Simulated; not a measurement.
## By hand: formation energy of BaH2O (P1) from the elements

This concerns the formation energy of BaH2O (P1) from the elements. Reaction: Ba (bcc) + 1/2 O2 (gas) + H2 (gas) → BaH2O (P1). The sign is products less reactants. The value is per atom of the solid.

BaH2O (P1), 32 atoms in the cell; this is a structure built by hand that this text hasn't matched to a measured one. Conventional cell: a = 7.1626 Å, b = 8.4141 Å, c = 8.4290 Å, α = 89.44°, β = 80.70°, γ = 83.16°.

Method: PAW, neutral cells at 0 K with nuclei at rest, on structures from PBE. The program runs with its default PAW set. Larger cells are relaxed on a coarser mesh till forces fall under 0.03 eV/Å, which some starts already meet. A dispersion term (D3(BJ), or D4 for r2SCAN) was computed beside these levels and is taken off wherever the name lacks it. Spin-orbit coupling is left out.

Total energies of the cells in eV, at zero smearing width. They compare only within one column; the weights balance every element.

| cell | atoms | weight | PBE |
|---|---|---|---|
| BaH2O (P1) | 32 | +1 | -52410.45607 |
| Ba (bcc) | 1 | −8 | -5949.53911 |
| O2 (gas) | 2 | −4 | -1129.93688 |
| H2 (gas) | 2 | −8 | -31.74439 |

PBE: (-52410.45607) − 8 × (-5949.53911) − 4 × (-1129.93688) − 8 × (-31.74439) = -40.441 eV; dividing by 32 atoms gives -1.26 eV/atom.

What follows from the PBE value: A formula unit of BaH2O has 4 atoms, so it forms with -1.2638 × 4 = -5.055 eV, or -487.7 kJ/mol at 96.485 kJ/mol per eV.
